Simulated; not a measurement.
Unnamed-code run on a (001) slab of Re (cut from a parent of space group no. 194; 4 atoms in the cell): self-consistent single point

Level of theory: PBE (plane waves, PAW; the unnamed code).

The input file:

Unnamed-code input:
```yaml
# Re
crystal:
  lattice:
    - [2.746200, 0.000000, 0.000000]
    - [-1.373100, 2.378279, 0.000000]
    - [0.000000, 0.000000, 20.656610]
  atoms:
    - { symbol: Re, position_ang: [1.373101, 0.792759, 9.218900] }
    - { symbol: Re, position_ang: [-0.000001, 1.585520, 7.000009] }
    - { symbol: Re, position_ang: [1.373101, 0.792759, 13.656601] }
    - { symbol: Re, position_ang: [-0.000001, 1.585520, 11.437710] }
basis:
  ecutwfc: 420.0
kpoints:
  mp_grid:
    grid: [13, 13, 1]
hamiltonian:
  xc: pbe
  pseudopotentials:
    kind: paw
scf:
  occupations:
    method: gaussian
    width: 0.1
output:
  forces: true
  eigenvalues: true
  stress: true
```

Output (repeated stretches shortened):

```
WARN the atoms were moved onto the symmetric positions of the space group found under crystal.symmetry.tolerance 1.0e-5 (fractional …
WARN dft: RAYON_NUM_THREADS=1 ignored (pool sized by the plan → 1); use --threads N
Pseudopotentials: kind: paw
Pseudopotential: Re, paw, valence charge 15
Crystal: 4 atoms, lattice volume = 134.913 Å³
Basis set: ecut = 420 eV, 2631 PW (Γ), exchange–correlation on 40×40×288 points (8 copies of the dense FFT grid, shifted against one another)
Bands: 36, of which v1, the nominal top of the filled ones, is band 30 counted from 1 (29 counted from 0)
Symmetry: 12 space group operations
Space group: P-3m1 (ITA 164), of the structure as read, at distance tolerance 5.1e-5 Å
k-points: 21 of 169
Initial density: superposition of atomic densities (neutral atoms: chi_scale 0, normalization atom), corrected by the library's trained network
Initial wavefunctions: pseudopotential atomic-orbital guess
Eigensolver: davidson
Functional: x = pbe(κ = 0.804, μ = 0.2195149727645171), c = pbe(β = 0.06672455060314922)
SCF iter   1: F=—  HF=-43470.063505 eV  |F-HF|=—  |Δ(HF+E_count)|=         —  Δρ=7.82e-3  dr2=4.91e-1  ethr=1.77e-3  ⟨swp⟩=8.0  Hψ=3629  notcnv=0
all-band conjugate gradients solve this SCF's bands
preconditioner: auto → LDOS
SCF iter   2: F=—  HF=-43470.053675 eV  |F-HF|=—  |Δ(HF+E_count)|=   9.83e-3  Δρ=4.12e-3  dr2=1.82e-1  ethr=8.18e-4  ⟨swp⟩=2.0  Hψ=1178  notcnv=0  defer=28
SCF iter   3: F=—  HF=-43470.042346 eV  |F-HF|=—  |Δ(HF+E_count)|=   1.13e-2  Δρ=1.01e-3  dr2=4.90e-3  ethr=3.03e-4  ⟨swp⟩=2.0  Hψ=1084  notcnv=0  defer=28
SCF iter   4: F=—  HF=-43470.041750 eV  |F-HF|=—  |Δ(HF+E_count)|=   5.96e-4  Δρ=3.61e-4  dr2=8.18e-4  ethr=8.16e-6  ⟨swp⟩=2.9  Hψ=1244  notcnv=0  defer=28
SCF iter   5: F=—  HF=-43470.041749 eV  |F-HF|=—  |Δ(HF+E_count)|=   5.90e-7  Δρ=1.24e-4  dr2=6.01e-5  ethr=1.36e-6  ⟨swp⟩=2.0  Hψ=1025  notcnv=0  defer=28
SCF iter   6: F=—  HF=-43470.041760 eV  |F-HF|=—  |Δ(HF+E_count)|=   1.07e-5  Δρ=3.36e-5  dr2=2.19e-6  ethr=1.00e-7  ⟨swp⟩=2.1  Hψ=1066  notcnv=0  defer=15
SCF iter   7: F=—  HF=-43470.041762 eV  |F-HF|=—  |Δ(HF+E_count)|=   1.51e-6  Δρ=1.01e-5  dr2=2.94e-7  ethr=3.64e-9  ⟨swp⟩=2.9  Hψ=1289  notcnv=0  defer=15
SCF iter   8: F=-43470.041762 eV  HF=-43470.041762 eV  |F-HF|=9.49e-9  |Δ(HF+E_count)|=   1.59e-7  Δρ=2.35e-6  dr2=1.84e-8  ethr=1.67e-10  ⟨swp⟩=11.2  Hψ=3561  notcnv=0
SCF 1 converged in 8 iterations: F = -43470.041762 eV  dr2 = 1.84e-8
SCF converged after 8 iterations
Free energy (F): -43470.041762 eV
Harris-Foulkes:  -43470.041762 eV  (|F-HF|=9.49e-9)
Internal energy: -43470.029075 eV  (E = F + TS)
E sigma→0 (E₀):  -43470.035419 eV
Entropy (-TS):   -0.012686 eV (-3.172 meV/atom)
Fermi energy:    7.734146 eV
--- Per-component energies (eV) ---
  E_band       = -1256.872332
  E_kinetic    = 2157.972456
  E_local      = -60471.768194  (includes V_loc(G=0)·N_el)
  E_nonlocal   = 197.105197
  E_hartree    = 29322.728375
  E_xc         = -1612.085267
  E_vxc        = -1211.269232  (∫ρ·V_xc dr)
  E_paw        = -34636.465687  (= ΣΔE_a)
  E_vpaw       = -574.338604  (= ΣTr[D̂ρ^β])
  E_aug_tail   = -0.000311  (compensation charges beyond the density's cutoff)
  E_ewald      = 21572.484356
  E_smearing   = -0.012686  (= −TS)
  E_closure    = 0.000000  (closes the sum)
  Σ components = -43470.041762   (vs F -43470.041762, Δ=0.00e0)
--- Forces (eV/Å), atoms counted from 1 ---
  atom   1  Re    -0.00000000    -0.00000000    -1.67484496
  atom   2  Re     0.00000000     0.00000000     0.91283112
  atom   3  Re    -0.00000000    -0.00000000    -0.91283112
  atom   4  Re     0.00000000     0.00000000     1.67484496
  max |Σ_I F_I| component: 2.22e-16 eV/Å
--- Stress (GPa, compression-positive) ---
       -0.948198       0.000000      -0.000000
        0.000000      -0.948198      -0.000000
       -0.000000      -0.000000      -2.803880
  P = ⅓ Tr σ = -1.5668 GPa (-15.668 kbar)
  The stress holds the Pulay correction. Without it, at fixed plane waves, as pw.x and ABINIT print it: P = -1.6388 GPa
--- Band table (eV; the first three rows and the last of 21) ---
  k-point 0: bands = ["-72.0770", "-72.0395", "-71.9987", "-71.9700", "-34.5374", "-34.2220", "-33.8198", "-33.5083", "-33.5083", "-33.4758", "-33.4348", "-33.4348", "-33.3581", "-33.3581", "-33.3394", "-33.3394", "-1.6832", "-0.2654", "0.9420", [...]
  k-point 1: bands = ["-72.0711", "-72.0344", "-71.9947", "-71.9668", "-34.5181", "-34.2154", "-33.8304", "-33.5605", "-33.5252", "-33.5021", "-33.4773", "-33.4488", "-33.3954", "-33.3919", "-33.3699", "-33.3492", "-1.4401", "-0.0278", "1.1979", [...]
  k-point 2: bands = ["-72.0545", "-72.0204", "-71.9837", "-71.9582", "-34.4640", "-34.2035", "-33.8806", "-33.6994", "-33.6157", "-33.5762", "-33.5708", "-33.5415", "-33.4873", "-33.4437", "-33.4028", "-33.3769", "-0.7634", "0.6085", "1.8804", [...]
  k-point 20: bands = ["-71.9411", "-71.9353", "-71.9276", "-71.9269", "-34.3340", "-34.3300", "-34.2396", "-34.1386", "-34.1011", "-34.0739", "-33.9606", "-33.8931", "-33.8336", "-33.7884", "-33.6390", "-33.6373", "2.7385", "3.1948", "3.2758", [...]
```

The run converged in 8 iterations.

The starting cell has typed, rounded lattice constants, without a prior relaxation at this level. The slab is cut from that crystal, and its faces are unrelaxed. Its lattice was rescaled by up to half a per cent. Spin-orbit coupling is off. Spin polarisation is off. Forces in this geometry exceed 1 eV/Å.
